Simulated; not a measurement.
For Y3Ge (model structure, from the A15 type, Pm-3n, No. 223), PBEsol (PAW) gives:

```
Item                       Value
------------------  ------------
lattice constant a       5.869 Å
bulk modulus            54.7 GPa
cohesive energy     4.81 eV/atom
```

### Question
What does r²SCAN (plane waves, PAW) give for the same quantities?

### Answer

- lattice constant a: 5.970 Å (increases by 1.7 %)
- bulk modulus: 52.2 GPa (decreases by 4.6 %)
- cohesive energy: 4.33 eV/atom (decreases by 0.48 eV/atom)

Changes are worked out from the printed values.

Unless a cell is named, each level is at its own relaxed cell (PBEsol 25.27, r²SCAN 26.60 Å³/atom).

Caveats: the bulk modulus is −V dP/dV from two relaxed cells at ±2 % in volume (PBEsol, r²SCAN). The PBEsol cohesive energy is taken against a free Y atom set up with three unpaired electrons, whereas the real atom's ground state has one, so it and its change to r²SCAN depend on that choice. The program's density-functional and Hartree–Fock values are scalar-relativistic unless marked +SOC, with PAW data made under PBE.

A model structure was made by putting elements into a prototype or built by hand; it is no filed structure, need not be a known phase, and can be a saddle point held by its symmetry.

The program is an electronic-structure code.
